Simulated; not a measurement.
# Response to strain and stress in SnO

Start from SnO in the litharge type structure (space group P4/nmm, No. 129; a = 3.8371 Å, c = 4.7586 Å). Axes: x, y, z lie along a, b, c of the conventional cell.

Atoms relax in every strained cell; under biaxial strain the out-of-plane vector relaxes, under stress the whole cell.

All numbers come from PBE-D3(BJ), spin-orbit coupling left out.

Candidates:
(a) biaxial strain −0.73 %, plane normal [001]
(b) uniaxial strain ε_yy = +4.26 %
(c) biaxial strain +1.21 %, plane normal [001]
(d) tensor shear ε_yz = +1.38 %

For the base:

- Pressure = 0.0 GPa

Task: Order them by pressure, highest first.

Result: (a) biaxial strain −0.73 %, plane normal [001] (0.8 GPa), (d) tensor shear ε_yz = +1.38 % (0.0 GPa), (c) biaxial strain +1.21 %, plane normal [001] (-1.3 GPa), (b) uniaxial strain ε_yy = +4.26 % (-2.4 GPa)

No symmetry-breaking start was tried, so stability is untested.
